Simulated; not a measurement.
Na3SbSe4 (I-43m, No. 217, 8 atoms in the cell; start COD 7222865) was calculated with G0W0@PBEsol+SOC (plane waves, hard PAW, contour deformation, complete-basis limit, spin–orbit shift from PBEsol).

Numerical settings: largest k mesh 4×4×4 (not extrapolated in the mesh).

Cell (measured lattice):

Space group I-43m (No. 217); a = 7.5010 Å, b = 7.5010 Å, c = 7.5010 Å, α = 90.00°, β = 90.00°, γ = 90.00°

```tsv
atom	site	symmetry	x	y	z
Sb	2a	-43m	0.0000	0.0000	0.0000
Se	8c	.3m	0.1902	0.1902	0.1902
Na	6b	-42.m	0.0000	0.0000	0.5000
```
(The calculation used a cell of 8 atoms; values per cell refer to that cell.)

Question: Estimate the band gap that the calculation returns.

Answer: 
- band gap = 2.40 eV

Note: spin–orbit coupling enters as the shift of the gap found with a semilocal functional; the file's cell can be that of a phase stable at another temperature; cell and atoms aren't relaxed at this level.

Static lattice: no zero-point or thermal effects.
